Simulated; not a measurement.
# How the lattice parameter c of ZnS (P3m1, No. 156, 36 atoms in the cell; start mp-557175; a measured phase of this formula has another space group) moves with the method

No measured value is used here.

```tsv
level (code)	value (Å)
LDA	55.094
PBE	56.608
r²SCAN+rVV10	55.840
```

PBE: the relaxation could not lower the start's symmetry, so the cell can be a saddle point above a distorted one. Cutoffs differ between the levels. The program's density-functional and Hartree–Fock values are scalar-relativistic unless marked +SOC, with PAW data made under PBE.

A start named mp-… is a Materials Project structure, which need not be a measured phase.

The program is an electronic-structure code.
